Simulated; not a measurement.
Several settings converged on K3Sb (Fm-3m, 4 atoms in the cell)

```xyz
4
Lattice="0.0000 4.2149 4.2149 4.2149 0.0000 4.2149 4.2149 4.2149 0.0000" Properties=species:S:1:pos:R:3 pbc="T T T"
K      4.2149     4.2149     4.2149
K      6.3223     6.3223     6.3223
K      2.1074     2.1074     2.1074
Sb     0.0000     0.0000     0.0000
```

Base method: LDA (PW92), default PAW files made with PBE (plane waves).

Base settings: basis.ecutwfc = 30.9 Ry; kpoints.mp_grid.grid = 5 5 5; hamiltonian.xc = lda; hamiltonian.pseudopotentials = {kind: paw} (the program's default PAW files); scf.occupations.method = fixed.

Core times come from one kind of shared machine, to one figure; runs under 30 s give none.

**Zone-centre phonons against the mesh**

In this ladder: phonons.method = dfpt; phonons.dielectric = true; phonons.rigid_motions = translations.

Frequencies are those of the unrelaxed cell, without the LO-TO term of polar crystals.

Only quantities that move along the ladder and can be compared are tabulated.

| kpoints.mp_grid.grid | lowest optical frequency (cm⁻¹) | core time / last (rough) |
|---|---|---|
| 2 2 2 | 32.0 | 0.06 |
| 3 3 3 | 48.2 | 0.10 |
| 4 4 4 | 50.0 | 0.09 |
| 7 7 7 | 50.7 | 0.2 |
| 8 8 8 | 50.7 | 0.3 |
| 13 13 13 | 50.7 | 1 |

Coarsest kpoints.mp_grid.grid that holds the lowest optical frequency within 2 cm⁻¹ of the last step, with all finer ones: 4 4 4, at about 0.09 of the last step's time; the step before is off by 2.5 cm⁻¹.

**The dielectric constant against the mesh**

In this ladder: dielectric = true; dielectric.field_mesh = kpoints.

Only quantities that move along the ladder and can be compared are tabulated.

| kpoints.mp_grid.grid | largest Born charge (mean of the diagonal) (e) | mean ε∞ | core time / last (rough) |
|---|---|---|---|
| 2 2 2 | 2.726 | 6.532 | – |
| 4 4 4 | 2.901 | 7.330 | – |
| 7 7 7 | 2.927 | 7.667 | 0.2 |
| 10 10 10 | 2.930 | 7.748 | 0.5 |
| 13 13 13 | 2.931 | 7.776 | 1 |

Coarsest kpoints.mp_grid.grid that holds the mean ε∞ within 0.2 of the last step, with all finer ones: 7 7 7, at about 0.2 of the last step's time; the step before is off by 0.45.

Coarsest kpoints.mp_grid.grid that holds the largest Born charge (mean of the diagonal) within 0.02 e of the last step, with all finer ones: 7 7 7, at about 0.2 of the last step's time; the step before is off by 0.030 e.

On the base run: the starting cell comes from a database of computed structures (which also holds hypothetical and non-ambient phases and stackings), without a prior relaxation at this level. Its lattice was rescaled by up to half a per cent.

Keys are those of the program.
